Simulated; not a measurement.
# KCl: response to strain

Consider KCl in the rock salt structure (space group Fm-3m, No. 225; a = 6.381 Å). Axes: x, y, z lie along the cube axes.

Strains are applied to the cell and any free atomic positions relax; under biaxial strain the out-of-plane vector relaxes too.

Level of theory: PBE, PAW, 420 eV (without spin-orbit coupling).

Candidates:
(a) biaxial strain −1.50 %, plane normal [001], relaxed out of plane
(b) biaxial strain −0.50 %, plane normal [001], relaxed out of plane
(c) biaxial strain +0.50 %, plane normal [001], relaxed out of plane

For the base:

```
Quantity   Result
--------  -------
Band gap  5.05 eV
```

Problem. Order them by band gap, lowest first.

Solution. (c) biaxial strain +0.50 %, plane normal [001], relaxed out of plane (5.02 eV), (b) biaxial strain −0.50 %, plane normal [001], relaxed out of plane (5.07 eV), (a) biaxial strain −1.50 %, plane normal [001], relaxed out of plane (5.13 eV)

Stability against distortions was not tested.
